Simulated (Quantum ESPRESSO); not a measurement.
Converging the plane-wave cutoff: Re (P-3m1, 2 atoms in the cell)

```yaml
crystal:
  lattice:
    - [2.74620, 0.00000, 0.00000]
    - [-1.37310, 2.37828, 0.00000]
    - [0.00000, 0.00000, 4.43770]
  atoms:
    - { symbol: Re, position: [0.33333, 0.66667, 0.26127] }
    - { symbol: Re, position: [0.66667, 0.33333, 0.75000] }
```

Level of theory: PBE, SSSP 1.1.2 efficiency (PBE) pseudopotentials (plane waves; Quantum ESPRESSO 7.5).

Base settings: ecutwfc = 40 Ry; ecutrho = 320 Ry; occupations = smearing; smearing = gaussian; degauss = 0.0073499 Ry; potentials = {Re: Re_pbe_v1.2.uspp.F.UPF}; K_POINTS = automatic 5 5 3 0 0 0; conv_thr = 1e-11 Ry; mixing_beta = 0.7.

Moved along: ecutrho.

The second cell is the first with its lattice scaled by 0.98.

The mesh stays at the base's, so the ladder's end is converged at best in this setting alone.

Only quantities that move along the ladder and can be compared are tabulated.

The count of work is k-points × plane waves × bands × iterations; it is no time. 

The starting cell has typed, rounded lattice constants, without a prior relaxation at this level. Its lattice was rescaled by up to half a per cent. One atom was moved a little off its site on purpose. Spin polarisation is off. In the base run, with a pressure of about 9 GPa the cell is away from its equilibrium volume at this level. Without a gap this mesh is coarse (it stands for a supercell whose shortest vector is 13 Å).

```csv
ecutwfc,free energy less the last step's (meV/atom),energy of the compressed cell less the first (meV/atom),pressure (GPa),largest difference of a force vector from the last step's (eV/Å),count of work / last
14 Ry,21774.07,654.39,-765.52,1.770,0.053
16 Ry,10512.35,246.60,-452.24,0.113,0.075
18 Ry,4325.62,275.89,-231.01,0.643,0.084
20 Ry,1805.08,153.47,-113.11,0.215,0.100
24 Ry,296.63,115.38,-14.93,0.046,0.13
28 Ry,80.59,126.81,8.70,0.005,0.15
32 Ry,68.36,126.57,9.67,0.002,0.20
36 Ry,52.01,125.83,9.08,0.000,0.21
40 Ry,36.52,125.84,9.46,0.001,0.27
44 Ry,29.15,126.05,10.04,0.001,0.32
48 Ry,27.16,126.01,10.16,0.001,0.35
54 Ry,22.86,126.03,9.86,0.000,0.42
60 Ry,14.74,126.03,9.68,0.002,0.50
70 Ry,5.55,125.84,10.08,0.001,0.62
80 Ry,4.30,125.87,10.23,0.001,0.77
96 Ry,0.00,125.81,10.05,0.000,1.0
```

Coarsest ecutwfc that holds the forces within 0.02 eV/Å of the last step, with all finer ones: 28 Ry, at 0.15 of the last step's count of work; the step before is off by 0.046 eV/Å.

Coarsest ecutwfc that holds the pressure within 0.5 GPa of the last step, with all finer ones: 44 Ry, at 0.32 of the last step's count of work; the step before is off by 0.59 GPa.

Coarsest ecutwfc that holds the free energy within 5 meV/atom: not settled: the last two steps still differ by 4.3 meV/atom, over half the tolerance, so the ladder does not show it.

At the lowest cutoff the pressure lies 776 GPa under the last step's, the usual sign of Pulay stress in an incomplete plane-wave basis.
